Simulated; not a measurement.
A computed series for Nb: response to strain

Consider Nb in the bcc (W type) structure (space group Im-3m, No. 229; a = 3.2484 Å; relaxed with 0.1 eV smearing). Axes: x, y, z lie along the cube axes.

Strains are applied to the cell and any free atomic positions relax.

Calculations: DFT with LDA, PAW potentials and a 420 eV plane-wave cutoff, no spin-orbit coupling.

Candidates:
(a) uniaxial strain ε_zz = −1.50 %
(b) uniaxial strain ε_zz = +2.00 %
(c) uniaxial strain ε_zz = +2.50 %
(d) uniaxial strain ε_zz = −3.00 %

Notes on the quantities. energy relative to the base: free energy F.

Task: Order them by energy relative to the base, lowest first.

Result: (a) uniaxial strain ε_zz = −1.50 % (+3.4 meV/atom), (b) uniaxial strain ε_zz = +2.00 % (+5.7 meV/atom), (c) uniaxial strain ε_zz = +2.50 % (+8.9 meV/atom), (d) uniaxial strain ε_zz = −3.00 % (+14 meV/atom)

Stability against distortions was not tested. The final runs are not spin-polarised.
